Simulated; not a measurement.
Starting structure for a constructed model of the (111) surface of fcc Au, a layer of Sn in place of the third plane (bottom of the slab: a bare face, its two planes held).

```xyz
6
Lattice="2.9396 0.0000 0.0000 -1.4698 2.5458 0.0000 0.0000 0.0000 28.5000" Properties=species:S:1:pos:R:3 pbc="T T T"
Au     0.0000     1.6972     8.2316
Au     1.4698     0.8486    10.6317
Au     0.0000     0.0000    13.0319
Sn     0.0000     1.6972    15.4501
Au     1.4698     0.8486    17.8683
Au     0.0000     0.0000    20.2684
```

All values below come from PBE (plane waves to 420 eV, PAW).

Slab: 6 atoms, 12.0 Å thick at the start; k 15x15x1, smearing 0.1 eV, dipole-corrected; 2 atoms held, the rest relaxed; held to the start's symmetry, so lower structures may exist; no spin, no spin-orbit, no U. Held atoms (counted from 1): 1, 2.

### Question
Which atoms move most when this structure relaxes, how far, and what energy is gained?

### Answer
the energy falls by 0.19 eV. In PBE it lies 0.13 eV a 1x1 cell over the lowest computed structure of the same composition (a layer of Sn in place of the second plane). Moves over a fifth of the largest (Å, atoms counted from 1):

```json
[
 {"atom": "Au6", "Δx": "0.00", "Δy": "0.00", "Δz": "0.71"},
 {"atom": "Au5", "Δx": "0.00", "Δy": "0.00", "Δz": "0.62"},
 {"atom": "Sn4", "Δx": "0.00", "Δy": "0.00", "Δz": "0.35"}
]
```

Path of the relaxation:

| step | E − E_final (eV) | largest force component (eV/Å) |
|---|---|---|
| 1 | 0.185 | 0.569 |
| 2 | 0.103 | 0.529 |
| 3 | 0.033 | 0.145 |
| 4 | 0.005 | 0.046 |
| 5 | 0.000 | 0.009 |
